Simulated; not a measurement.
# What biaxial strain +1.67 %, plane normal [111], relaxed out of plane does to Au

Base system: Au in the fcc (Cu type) structure (space group Fm-3m, No. 225; a = 4.158 Å; relaxed with 0.1 eV smearing). Axes: x, y, z lie along the cube axes.

Now apply this change: biaxial strain +1.67 %, plane normal [111], relaxed out of plane (Cartesian); in-plane vectors clamped, the third vector and the atoms free.

Level of theory: PBE (PAW; 420 eV plane waves; no SOC). Settings: 27×27×27 k-points, 0.1 eV Fermi–Dirac smearing.

Volume per atom: 18.13 Å³ (base 17.97 Å³)
Space group: R-3m (No. 166) (base Fm-3m (No. 225))
Shortest interatomic distance: 2.910 Å (base 2.940 Å)
Energy relative to the base (free energy F): +2.9 meV/atom
Pressure (mean of the normal stresses, compression positive): -1.0 GPa (base 0.0 GPa)
Band gap: zero (base zero)
Out-of-plane strain: -2.37 %
Ratio −ε⊥/ε∥: 1.42
Mean in-plane stress (compression positive): -1.5 GPa

Final structure (turned so that z lies along the plane normal):

```
CELL_PARAMETERS angstrom
      2.98917     0.00000     0.00000
      1.49458     2.58869     0.00000
      1.49458    -0.86290     2.34359
ATOMIC_POSITIONS crystal
  Au 0.00000 0.00000 0.00000
```

Whether these cells are dynamically stable was not tested.
